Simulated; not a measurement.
The starting structures come from a database of crystals and need not be the phases stable at ambient conditions.

 Where the default PAW files enter, the runs use the earlier of the program's two default sets.

By LDA and PBEsol, the system below comes out a metal.

Here is the system:

```yaml
crystal:
  lattice:
    - [2.87389, 0.00000, 0.00000]
    - [0.00000, 4.99180, 0.00000]
    - [1.43694, 2.49590, 2.65087]
  atoms:
    - { symbol: Ge, position: [0.81406, 0.75000, 0.50000] }
    - { symbol: Ge, position: [0.18594, 0.25000, 0.50000] }
```

Space group of this cell: Imma. The cell is taken as given; by PBEsol its mean pressure is -2.5 GPa.

The current runs along the normal of the first two printed vectors. All runs by the program, plane waves and PAW, without spin-orbit coupling; the base is PBEsol.

```json
[
 {"run": "base", "mean pressure (GPa)": "-2.5", "G/A, both spins (10¹⁵ S/m²)": "1.10"},
 {"run": "all lengths scaled by 0.98", "mean pressure (GPa)": "2.2", "G/A, both spins (10¹⁵ S/m²)": "1.10"},
 {"run": "all lengths scaled by 1.02", "mean pressure (GPa)": "-5.9", "G/A, both spins (10¹⁵ S/m²)": "1.07"},
 {"run": "lda in place of pbesol", "mean pressure (GPa)": "-4.2", "G/A, both spins (10¹⁵ S/m²)": "1.11"},
 {"run": "lengths across the current scaled by 0.98, ions clamped", "mean pressure (GPa)": "0.5", "G/A, both spins (10¹⁵ S/m²)": "1.12"},
 {"run": "lengths across the current scaled by 1.02, ions clamped", "mean pressure (GPa)": "-4.9", "G/A, both spins (10¹⁵ S/m²)": "…"},
 {"run": "lengths along the current scaled by 0.97, ions clamped", "mean pressure (GPa)": "-0.2", "G/A, both spins (10¹⁵ S/m²)": "…"},
 {"run": "lengths along the current scaled by 1.03, ions clamped", "mean pressure (GPa)": "-4.2", "G/A, both spins (10¹⁵ S/m²)": "1.11"}
]
```

Task: Fill in the missing entries.

Result: 
- lengths across the current scaled by 1.02, ions clamped, G/A, both spins (10¹⁵ S/m²): 1.06
- lengths along the current scaled by 0.97, ions clamped, G/A, both spins (10¹⁵ S/m²): 1.06
